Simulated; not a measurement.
Faces of tetragonal TiAl (CuAu type) in 1x1 cells, as slabs relaxed from ideal cuts; for each face the lowest of the symmetric, stoichiometric cuts and spin starts that were computed. Miller indices refer to the two-atom tetragonal cell, not the usual four-atom face-centred one: here (101) is the close-packed face, and (110) is a side face of the four-atom cell, parallel to the c axis. The slabs keep the symmetry of their cuts; real faces may buckle, or reconstruct in larger cells. No spin-orbit coupling, no Hubbard U.

Calculation: PBE (plane waves to 420 eV, PAW).

```csv
face,cell area (Å²),outermost plane spacing of the ideal cut (Å),γ unrelaxed (J/m²),γ relaxed (J/m²),"work function, top face (eV)"
(101),13.99,2.32,1.74,…,4.30
(110),16.25,2.00,1.66,1.64,…
(112),22.78,1.43,2.10,2.06,3.91
(211),26.91,1.21,1.95,1.90,3.91
```

What belongs in the gaps?


- (101), γ relaxed (J/m²): 1.71
- (110), work function, top face (eV): 4.04
